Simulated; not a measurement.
Band structure of a (001) slab of Bi (cut from a parent of space group no. 166; 6 atoms in the cell).

```xyz
6
Lattice="4.4817 0.0000 0.0000 -2.2409 3.8813 0.0000 0.0000 0.0000 25.5038" Properties=species:S:1:pos:R:3 pbc="T T T"
Bi     2.2409     1.2938     8.0000
Bi     0.0000     0.0000     9.5971
Bi     0.0000     2.5875    11.9533
Bi     2.2409     1.2938    13.5505
Bi     0.0000     0.0000    15.9067
Bi     0.0000     2.5875    17.5038
```

Method of the run: PBE, PAW files (plane waves).

Settings: kpoints.mp_grid.grid = 5 5 1; hamiltonian.xc = pbe; hamiltonian.pseudopotentials = {kind: paw} (the program's default PAW files); scf.occupations.method = fermi_dirac; scf.occupations.width = 0.1 eV; kpoints.band_path.path = [[0.0, 0.0, 0.0], [0.5, 0.0, 0.0], [0.33333333, 0.33333333, 0.0], [0.0, 0.0, 0.0]]; kpoints.band_path.npoints = 8.

The starting cell has typed, rounded lattice constants, without a prior relaxation at this level. The slab is cut from that crystal, and its faces are unrelaxed. Its lattice was rescaled in the plane by a random factor within 2.5 % of one. Spin-orbit coupling is off.

Levels in eV from the Fermi level, bands 42 to 49:
| point | 42 | 43 | 44 | 45 | 46 | 47 | 48 | 49 |
|---|---|---|---|---|---|---|---|---|
| Γ | -0.68 | -0.46 | -0.46 | -0.23 | -0.20 | 1.29 | 1.29 | 1.39 |
| M | -1.99 | -1.76 | -1.34 | -0.83 | 0.49 | 1.34 | 1.82 | 1.90 |
| K | -2.47 | -1.39 | -1.39 | -1.33 | 1.42 | 1.42 | 1.58 | 3.08 |

Bands cross the Fermi level along this path, so the cell is metallic at this level.

Keys are those of the program.
